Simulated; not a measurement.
The starting structures come from a database of crystals and need not be the phases stable at ambient conditions.

Crystal: Li2Te (Fm-3m, anti-fluorite, not sure to be the ambient phase, 3 atoms a cell, 23.0 Å³ an atom); planes in its conventional cell.

Calculation: r2SCAN (plane waves, PAW).

The gap is the functional's own, uncorrected, and κ follows it; spin-orbit coupling is left out. Mid-gap values are interpolated between the computed energies.

| plane | area of the cell (Å²) | mid-gap κ (1/Å) | largest κ in the gap (1/Å) |
|---|---|---|---|
| (110) | 30.0 | 0.22 | 0.23 |
| (001) | 21.2 | (withheld) | (withheld) |
| (111) | 18.4 | 0.22 | 0.22 |

Task: The slowest decay depends on the direction. Supply the withheld values.

Result: 
- (001), mid-gap κ (1/Å): 0.26
- (001), largest κ in the gap (1/Å): 0.26
